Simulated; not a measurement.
Start of a relaxation of Hf-slab on WS2 (a run towards one local minimum of the spacing) (WS2 trigonal-prismatic (1H); facing atoms over hollows or bridges; layers strained to one cell):

```xyz
7
Lattice="3.1594 0.0000 0.0000 -1.5797 2.7361 0.0000 0.0000 0.0000 31.5400" Properties=species:S:1:pos:R:3 pbc="T T T"
S      1.5797     0.9120     9.0000
W      0.0000     1.8241    10.5700
S      1.5797     0.9120    12.1400
Hf     0.0000     0.0000    15.0400
Hf     0.0000     1.8241    17.5400
Hf     0.0000     0.0000    20.0400
Hf     0.0000     1.8241    22.5400
```

Computed with PBE (plane waves to 420 eV, PAW). No spin–orbit coupling. Its k-point mesh 15×15×1, Fermi–Dirac width 0.05 eV. A dipole correction is on.

Without a dispersion term the force test is met over a range of spacings. Held fixed: the whole cell; x and y of atoms 6, 7 are held; free forces relaxed under 0.012 eV/Å.

### Question
What does it relax into, and how much energy is released?

### Answer
The energy falls by 0.183 eV, and the end has space group P3m1, which the start had and the run cannot lower; the largest move of an atom within the cell is 0.455 Å (S3).

```xyz
7
Lattice="3.1594 0.0000 0.0000 -1.5797 2.7361 0.0000 0.0000 0.0000 31.5400" Properties=species:S:1:pos:R:3 pbc="T T T"
S      1.5797     0.9120     9.2845
W      0.0000     1.8241    10.8488
S      1.5797     0.9120    12.5954
Hf     0.0000     0.0000    14.7761
Hf     0.0000     1.8241    17.2127
Hf     0.0000     0.0000    19.8803
Hf     0.0000     1.8241    22.2723
```
